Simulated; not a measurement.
Consider the energy change from cell B to cell A (Ge put in). Reaction: cell B + Ge (diamond) → cell A. The sign is products less reactants.

Cell A: a cell of composition Ge41, 5.07 g/cm³, strained in plane, with a, b and their angle held at those of Ge (diamond, Fd-3m); spin state with PBE: run without spin, k-point mesh 4×3×2.
```
Ge
1.0
    5.76177    -0.00001     0.00493
   -0.00002     9.11007     0.04195
    0.01525     0.08205    18.58462
Ge
41
Direct
  0.52419   0.43741   0.27374
  0.31517   0.84378   0.12591
  0.29606   0.23612   0.21841
  0.16645   0.98822   0.02332
  0.03492   0.73771   0.21696
  0.05089   0.13989   0.32175
  0.76096   0.53818   0.17450
  0.80912   0.93847   0.27252
  0.84224   0.79061   0.47560
  0.01608   0.34289   0.12696
  0.00981   0.54903   0.42380
  0.81741   0.13155   0.07262
  0.77959   0.33637   0.36998
  0.51319   0.63191   0.07230
  0.56867   0.03741   0.17444
  0.55831   0.84272   0.37120
  0.51642   0.26071   0.47464
  0.16260   0.48837   0.02386
  0.28121   0.64299   0.32140
  0.31993   0.04645   0.41892
  0.80478   0.44396   0.77553
  0.01843   0.04694   0.62995
  0.04777   0.64660   0.72650
  0.19913   0.91235   0.52909
  0.28146   0.14868   0.72586
  0.29219   0.74183   0.82941
  0.55140   0.34752   0.68022
  0.52129   0.94458   0.77471
  0.51682   0.13337   0.97469
  0.30528   0.54488   0.62880
  0.31218   0.34535   0.92173
  0.53336   0.75865   0.57624
  0.56547   0.54232   0.87351
  0.78882   0.25262   0.57852
  0.77929   0.84462   0.68071
  0.76285   0.04127   0.87258
  0.81354   0.63384   0.97475
  0.14047   0.39273   0.52996
  0.03745   0.24174   0.82916
  0.01648   0.84616   0.92139
  0.52335   0.56692   0.46223
```

Cell B: a cell of composition Ge40, 4.98 g/cm³, strained in plane, with a, b and their angle held at those of Ge (diamond, Fd-3m); spin state with PBE: run without spin, k-point mesh 4×3×2.
```
Ge
1.0
    5.76177     0.00000     0.00000
    0.00000     9.11017     0.00000
    0.00000     0.00000    18.44122
Ge
40
Direct
  0.52483   0.44475   0.27497
  0.31467   0.84778   0.12879
  0.28980   0.24281   0.22295
  0.16649   0.99057   0.02504
  0.04311   0.74267   0.22302
  0.04314   0.14666   0.32707
  0.76655   0.54416   0.17704
  0.80810   0.94478   0.27498
  0.81599   0.75257   0.47554
  0.01833   0.34785   0.12866
  0.01865   0.54151   0.42144
  0.81587   0.13684   0.07440
  0.76661   0.34535   0.37289
  0.51735   0.63707   0.07442
  0.56641   0.04427   0.17704
  0.56651   0.84523   0.37291
  0.51754   0.25235   0.47550
  0.16672   0.49087   0.02501
  0.28995   0.64657   0.32711
  0.31464   0.04154   0.42135
  0.80850   0.44414   0.77497
  0.01866   0.04111   0.62879
  0.04353   0.64608   0.72295
  0.16685   0.89832   0.52504
  0.29023   0.14622   0.72302
  0.29020   0.74223   0.82707
  0.56679   0.34473   0.67704
  0.52523   0.94411   0.77498
  0.51734   0.13632   0.97554
  0.31500   0.54104   0.62866
  0.31468   0.34738   0.92144
  0.51746   0.75205   0.57440
  0.56672   0.54354   0.87289
  0.81598   0.25182   0.57442
  0.76692   0.84462   0.67704
  0.76683   0.04366   0.87291
  0.81579   0.63654   0.97550
  0.16661   0.39802   0.52501
  0.04339   0.24232   0.82711
  0.01869   0.84735   0.92135
```

Reference: Ge (diamond, Fd-3m), 2 atoms in the cell, the relaxed perfect crystal repeated, atoms not moved again, k-point mesh 4×3×24 on the run's own vectors.

Computed with an electronic-structure code (plane waves, PAW), its PAW set soft_1, cutoff 420 eV, 500 eV for r2SCAN. The structures are at rest with PBE, within the held lattices; other levels are single points on them. Neutral cells; Fermi-Dirac smearing of at most 0.05 eV in the solids, energies taken to zero width. The lattices are those relaxed with PBE or held as stated, so at other levels the solids can be strained, which adds to the spread. Larger cells are relaxed from a start prepared with the learned potential CHGNet, on a coarser mesh till forces fall under 0.03 eV/Å, which some starts already meet. A dispersion term (D3(BJ), or D4 for r2SCAN) was computed beside these levels and is taken off wherever the name lacks it. Space groups of crystals are read within 0.01 Å. Static lattices, no vibrational contributions. The structures are the rest points that the relaxations reached, not proven lowest. No correction for cell size. Cell B has symmetry Pcca within 0.02 Å and got no random move, so less symmetric positions, which may lie lower, weren't tried.

Question: Estimate the value that r2SCAN returns for this input.

Answer: 2.39 eV, for cell B + Ge (diamond) → cell A.

Question: What do the other levels give, and how wide is the spread?

Answer: 
| Level | value (eV) | less r2SCAN |
|---|---|---|
| PBE | 1.76 | -0.63 |

The levels shown span 0.63 eV, from PBE (1.76) to r2SCAN (2.39).

The program is an electronic-structure code.
